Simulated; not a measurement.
**(CaS)7/(LiBr)7 rock salt (110) superlattice on CaS**

A (110) superlattice of 7 layers of CaS and 7 of LiBr (both in the rock salt type), in-plane lattice that of CaS; the cell holds Ca7S7Li7Br7. Offsets are the edge of LiBr less that of CaS.

Values marked by level come from PBE (plane waves to 420 eV, PAW); HSE06 (plane waves to 420 eV, PAW). Geometries and values that name no level are of the first. Scalar-relativistic, without spin–orbit coupling; PBE gaps are too small against experiment. Its k-point mesh 6×4×1, Fermi–Dirac width 0.01 eV. HSE06 ran on meshes of its own (5×4×5); its edges and gaps are taken over the mesh and over extra points off it, mostly where PBE has its edges.

* **period**: 27.73 Å
* **in-plane lattice vector**: 4.039 Å
* **strain of bulk LiBr held on this lattice, in plane and along the normal**: +3.66 %, then -1.75 %
* **PBE gap of the superlattice over the mesh and listed points off it**: 2.63 eV
* **valence offset, LiBr less CaS (PBE)**: -0.65 eV
* **conduction offset, LiBr less CaS (PBE)**: +1.50 eV
* **alignment (PBE)**: type I (straddling)
* **valence offset, LiBr less CaS (HSE06 edges on the PBE line-up)**: -0.85 eV
* **conduction offset, LiBr less CaS (HSE06 edges on the PBE line-up)**: +1.44 eV
* **alignment (HSE06 edges on the PBE line-up)**: type I (straddling)

```
CELL_PARAMETERS angstrom
      4.03887     0.00000     0.00000
      0.00000     5.71180     0.00000
      0.00000     0.00000    27.72518
ATOMIC_POSITIONS crystal
  Ca 0.00000 0.00000 0.00537
  S  0.00000 0.50000 0.00214
  Ca 0.50000 0.50000 0.07416
  S  0.50000 0.00000 0.07555
  Ca 0.00000 0.00000 0.14882
  S  0.00000 0.50000 0.14831
  Ca 0.50000 0.50000 0.22119
  S  0.50000 0.00000 0.22119
  Ca 0.00000 0.00000 0.29356
  S  0.00000 0.50000 0.29407
  Ca 0.50000 0.50000 0.36822
  S  0.50000 0.00000 0.36682
  Ca 0.00000 0.00000 0.43700
  S  0.00000 0.50000 0.44024
  Li 0.50000 0.50000 0.49846
  Br 0.50000 0.00000 0.51482
  Li 0.00000 0.00000 0.58898
  Br 0.00000 0.50000 0.58260
  Li 0.50000 0.50000 0.64910
  Br 0.50000 0.00000 0.65230
  Li 0.00000 0.00000 0.72119
  Br 0.00000 0.50000 0.72119
  Li 0.50000 0.50000 0.79327
  Br 0.50000 0.00000 0.79008
  Li 0.00000 0.00000 0.85340
  Br 0.00000 0.50000 0.85978
  Li 0.50000 0.50000 0.94391
  Br 0.50000 0.00000 0.92756
```
